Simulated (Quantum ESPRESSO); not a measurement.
A self-consistent single point of TaAgO₃ (R-3c, 10 atoms in the cell) with Quantum ESPRESSO

Method of the run: PBEsol, GBRV 1.5 ultrasoft (PBESOL) pseudopotentials (plane waves; Quantum ESPRESSO).

The input file:

```fortran
&control
   calculation = 'scf'
   prefix = 'TaAgO3'
   outdir = './tmp'
   pseudo_dir = './'
   tprnfor = .true.
   tstress = .true.
/
&system
   ibrav = 0
   nat = 10
   ntyp = 3
   ecutwfc = 40
   ecutrho = 320
   occupations = 'smearing'
   smearing = 'gaussian'
   degauss = 0.00147
/
&electrons
   conv_thr = 1.0d-10
/
ATOMIC_SPECIES
Ta   180.9479  ta_pbesol_v1.uspp.F.UPF
Ag   107.8682  ag_pbesol_v1.4.uspp.F.UPF
O     15.9990  o_pbesol_v1.2.uspp.F.UPF
CELL_PARAMETERS angstrom
   2.787829941     1.609554367     4.644447000
  -2.787829941     1.609554367     4.644447000
   0.000000000    -3.219108734     4.644447000
ATOMIC_POSITIONS angstrom
Ta    0.000000000    0.000000000    0.000000000
Ta    0.000000000    0.000000000    6.966670500
Ag    0.000000000    0.000000000   10.450005750
Ag    0.000000000    0.000000000    3.483335250
O     0.315192053    1.609554367    8.127782250
O    -0.315192053   -1.609554367    5.805558750
O    -1.551510997   -0.531812858    8.127782250
O     1.551510997    0.531812858    5.805558750
O     1.236318944   -1.077741509    8.127782250
O    -1.236318944    1.077741509    5.805558750
K_POINTS automatic
3 3 3  0 0 0
```

The program printed (abridged):

```
     Message from routine setup:
     using ibrav=0 with symmetry is DISCOURAGED, use correct ibrav instead
     G-vector sticks info
     --------------------
     sticks:   dense  smooth     PW     G-vecs:    dense   smooth      PW
     Sum        2489    1253    363                81433    28877    4495

     bravais-lattice index     =            0
     lattice parameter (alat)  =      10.6788  a.u.
     unit-cell volume          =     843.8277 (a.u.)^3
     number of atoms/cell      =           10
     number of atomic types    =            3
     number of electrons       =       100.00
     number of Kohn-Sham states=           60
     kinetic-energy cutoff     =      40.0000  Ry
     charge density cutoff     =     320.0000  Ry
     scf convergence threshold =      1.0E-10
     mixing beta               =       0.7000
     number of iterations used =            8  plain     mixing
     Exchange-correlation= SLA  PW   PSX  PSC
                           (   1   4  10   8   0   0   0)

     crystal axes: (cart. coord. in units of alat)
               a(1) = (   0.493336   0.284828   0.821884 )
               a(2) = (  -0.493336   0.284828   0.821884 )
               a(3) = (   0.000000  -0.569655   0.821884 )

     reciprocal axes: (cart. coord. in units 2 pi/alat)
               b(1) = (  1.013508  0.585149  0.405572 )
               b(2) = ( -1.013508  0.585149  0.405572 )
               b(3) = (  0.000000 -1.170299  0.405572 )

     ./ta_pbesol_v1.uspp.F.UPF
     Pseudo is Ultrasoft + core correction, Zval = 13.0
     Using radial grid of  921 points,  7 beta functions with:
     Q(r) pseudized with  6 coefficients,  rinner =    1.300   1.300   1.300
                                                       1.300   1.300   1.300
                                                       1.300

     ./ag_pbesol_v1.4.uspp.F.UPF
     Pseudo is Ultrasoft + core correction, Zval = 19.0
   [... lines left out ...]
         7        O      tau(   7) = (  -0.2745562  -0.0941099   1.4382966  )
         8        O      tau(   8) = (   0.2745562   0.0941099   1.0273547  )
         9        O      tau(   9) = (   0.2187797  -0.1907177   1.4382966  )
        10        O      tau(  10) = (  -0.2187797   0.1907177   1.0273547  )

     number of k points=     6  Gaussian smearing, width (Ry)=  0.0015
                       cart. coord. in units 2pi/alat
        k(    1) = (   0.0000000   0.0000000   0.0000000), wk =   0.0740741
        k(    2) = (   0.0000000  -0.3900995   0.1351908), wk =   0.4444444
        k(    3) = (  -0.3378361  -0.1950498   0.2703816), wk =   0.4444444
        k(    4) = (  -0.3378361   0.5851493  -0.0000000), wk =   0.4444444
        k(    5) = (   0.0000000   0.0000000   0.4055723), wk =   0.1481481
        k(    6) = (   0.0000000   0.7801991   0.1351908), wk =   0.4444444

     Dense  grid:    81433 G-vectors     FFT dimensions: (  64,  64,  64)

     Smooth grid:    28877 G-vectors     FFT dimensions: (  48,  48,  48)

     Initial potential from superposition of free atoms

     starting charge      98.9979, renormalised to     100.0000

     negative rho (up, down):  1.895E-01 0.000E+00
     Self-consistent Calculation

     iteration #  1     ecut=    40.00 Ry     beta= 0.70
     Davidson diagonalization with overlap
     ethr =  1.00E-02,  avg # of iterations =  2.0

     negative rho (up, down):  1.921E-01 0.000E+00

     total energy              =   -1066.63796232 Ry
     estimated scf accuracy    <       3.54005469 Ry

     iteration #  2     ecut=    40.00 Ry     beta= 0.70
     Davidson diagonalization with overlap
     ethr =  3.54E-03,  avg # of iterations =  4.8

     negative rho (up, down):  1.942E-01 0.000E+00

     total energy              =   -1066.19101589 Ry
     estimated scf accuracy    <      11.95967610 Ry

     iteration #  3     ecut=    40.00 Ry     beta= 0.70
     Davidson diagonalization with overlap
     ethr =  3.54E-03,  avg # of iterations =  2.8

     negative rho (up, down):  1.943E-01 0.000E+00

     total energy              =   -1068.56452516 Ry
     estimated scf accuracy    <       0.29320727 Ry

   [... 7 blocks of this kind left out ...]

     iteration # 11     ecut=    40.00 Ry     beta= 0.70
     Davidson diagonalization with overlap
     ethr =  9.51E-11,  avg # of iterations =  3.0

     negative rho (up, down):  1.967E-01 0.000E+00

     total energy              =   -1068.55660196 Ry
     estimated scf accuracy    <          2.2E-10 Ry

     iteration # 12     ecut=    40.00 Ry     beta= 0.70
     Davidson diagonalization with overlap
     ethr =  2.18E-13,  avg # of iterations =  4.5

     negative rho (up, down):  1.967E-01 0.000E+00
     End of self-consistent calculation

          k = 0.0000 0.0000 0.0000 (  3611 PWs)   bands (ev):

   -77.9899 -77.9898 -57.3030 -57.3021 -41.5459 -41.5447 -41.5435 -41.5435
   -41.5426 -41.5426 -23.8486 -23.8486 -23.8360 -23.7725 -23.7725 -23.7567
    -7.1841  -6.3470  -6.3470  -5.4556  -5.4499  -5.4499   4.9412   5.0694
     5.0694   5.6382   5.6382   5.7141   7.5058   7.5058   7.6787   8.7399
     8.8218   8.8310   8.8310   8.9054   8.9054   9.3411   9.3411   9.3984
     9.3984   9.5871   9.6169   9.6529   9.6529  10.1274  10.1274  10.3288
    10.7222  10.7222  12.8956  12.9405  12.9405  13.0034  14.9791  16.0163
    16.0163  16.5420  17.5625  17.5625

          k = 0.0000-0.3901 0.1352 (  3606 PWs)   bands (ev):

   -77.9899 -77.9898 -57.3028 -57.3023 -41.5455 -41.5451 -41.5433 -41.5431
   -41.5430 -41.5428 -23.8298 -23.8297 -23.8161 -23.7922 -23.7919 -23.7769
    -6.7923  -6.1475  -6.1424  -5.9311  -5.6982  -5.6974   5.5233   5.7501
     5.7598   5.9962   6.1049   6.1980   6.5154   7.0442   7.1088   7.4890
     7.6116   7.8518   8.5875   8.8143   8.9410   8.9759   9.1247   9.2918
     9.4676   9.5969   9.6300   9.6835  10.0044  10.4057  10.4387  10.4830
    10.7347  10.7984  13.4994  13.9023  14.0442  14.8862  15.2166  15.6380
    15.7217  15.9441  18.4295  18.5164

   [... 4 blocks of this kind left out ...]

     the Fermi energy is    12.6598 ev

!    total energy              =   -1068.55660196 Ry
     estimated scf accuracy    <          2.7E-11 Ry
     smearing contrib. (-TS)   =      -0.00000000 Ry
     internal energy E=F+TS    =   -1068.55660196 Ry

     The total energy is F=E-TS. E is the sum of the following terms:
     one-electron contribution =    -388.64939450 Ry
     hartree contribution      =     244.65656471 Ry
     xc contribution           =    -184.45757995 Ry
     ewald contribution        =    -740.10619221 Ry

     convergence has been achieved in  12 iterations

     negative rho (up, down):  1.967E-01 0.000E+00

     Forces acting on atoms (cartesian axes, Ry/au):

     atom    1 type  1   force =     0.00000000    0.00000000    0.00000000
     atom    2 type  1   force =     0.00000000    0.00000000    0.00000000
     atom    3 type  2   force =    -0.00000000    0.00000000    0.00000000
     atom    4 type  2   force =     0.00000000   -0.00000000   -0.00000000
     atom    5 type  3   force =     0.00108198    0.00000000    0.00000000
     atom    6 type  3   force =    -0.00108198   -0.00000000   -0.00000000
     atom    7 type  3   force =    -0.00054099    0.00093702    0.00000000
     atom    8 type  3   force =     0.00054099   -0.00093702    0.00000000
     atom    9 type  3   force =    -0.00054099   -0.00093702    0.00000000
     atom   10 type  3   force =     0.00054099    0.00093702    0.00000000

     Total force =     0.002650     Total SCF correction =     0.000001

     negative rho (up, down):  1.967E-01 0.000E+00
          total   stress  (Ry/bohr**3)                   (kbar)     P=      -81.95
  -0.00057080   0.00000000   0.00000000          -83.97        0.00        0.00
   0.00000000  -0.00057080  -0.00000000            0.00      -83.97       -0.00
  -0.00000000   0.00000000  -0.00052973           -0.00        0.00      -77.93

   JOB DONE.
```

The run converged in 12 iterations.

The starting cell comes from a database of computed structures (which also holds hypothetical and non-ambient phases and stackings), without a prior relaxation at this level. With a pressure of about -8 GPa the cell is away from its equilibrium volume at this level.

Cost on one core of a shared machine: roughly 70 s.
